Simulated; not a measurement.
**Alloy series in MgO**

Consider MgO in the rock salt structure (space group Fm-3m, No. 225; a = 4.2044 Å).

The other end (x = 1) is SrO in the rock salt structure (space group Fm-3m, No. 225): 17.17 Å³/atom, gap 3.80 eV.

Sr replaces a fraction x of Mg; each row is one arrangement (x, atoms in the cell, starting space group or random), fully relaxed.

Calculations: r2SCAN (PAW, no SOC).

| Sr fraction x | volume per atom (Å³/atom) |
|---|---|
| 0 | 9.290 |
| 0.25 (P4/mmm, 8 atoms) | ? |
| 0.333 (Immm, 6 atoms) | 12.132 |
| 0.5 (I4_1/amd, 8 atoms) | 13.544 |
| 0.5 (C2/m, 8 atoms) | 13.430 |
| 0.75 (I4/mmm, 8 atoms) | 15.417 |
| 0.75 (P4/mmm, 8 atoms) | 15.619 |
| 0.75 (C2/m, 8 atoms) | 15.217 |
| 1 | 17.172 |

Question: Fit V(x) = (1 − x) V(0) + x V(1) − b x(1 − x) with the ends held (b = 0 is Vegard's rule) to the rows shown and predict the withheld row.

Answer: Least squares on the printed values gives b = -1.06 Å³/atom, against 11.261 Å³/atom from the straight line alone (largest residual 0.218 Å³/atom); this predicts 11.460 Å³/atom, and the run gives 11.835 Å³/atom, 0.375 higher.

These are small ordered cells, not random alloys; other orderings at the same x differ. Stability against distortions was not tested.
